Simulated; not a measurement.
## A short convergence ladder for BiSb (R3m, 2 atoms in the cell)

```xyz
2
Lattice="2.2152 1.2789 3.9553 -2.2152 1.2789 3.9553 0.0000 -2.5579 3.9553" Properties=species:S:1:pos:R:3 pbc="T T T"
Sb     0.0000     0.0000     9.1633
Bi     0.0000     0.0000     2.7524
```

Base method: PBEsol, default PAW files made with PBE (plane waves).

Base settings: basis.ecutwfc = 420 eV; kpoints.mp_grid.grid = 7 7 7; hamiltonian.xc = pbesol; hamiltonian.pseudopotentials = {kind: paw} (the program's default PAW files); scf.occupations.method = fermi_dirac; scf.occupations.width = 0.1 eV.

**The width of Fermi-Dirac smearing**

The mesh stays at the base's, so the ladder's end is converged at best in this setting alone.

Only quantities that move along the ladder and can be compared are tabulated.

```tsv
scf.occupations.width	free energy less the last step's (meV/atom)	pressure (GPa)	largest difference of a force vector from the last step's (eV/Å)
1 eV	-817.54	4.06	0.644
0.5 eV	-138.18	0.61	0.246
0.2 eV	-8.37	-0.22	0.024
0.02 eV	0.00	-0.28	0.000
```

Widest scf.occupations.width that holds the free energy within 5 meV/atom: not settled: the last two steps still differ by 8.4 meV/atom, over half the tolerance, so the ladder does not show it.

Widest scf.occupations.width that holds the pressure within 0.5 GPa of the last step, with all finer ones: 0.2 eV; the step before is off by 0.89 GPa.

Widest scf.occupations.width that holds the forces within 0.02 eV/Å: not settled: the last two steps still differ by 0.024 eV/Å, over half the tolerance, so the ladder does not show it.

On the base run: the starting cell comes from a database of computed structures (which also holds hypothetical and non-ambient phases and stackings), without a prior relaxation at this level. Its lattice was rescaled by up to half a per cent. One atom was moved a little off its site on purpose. The program's pressure includes its estimate of the finite-basis (Pulay) stress. A gap is left out here, as mesh or smearing make it unsure.

Keys are those of the program.
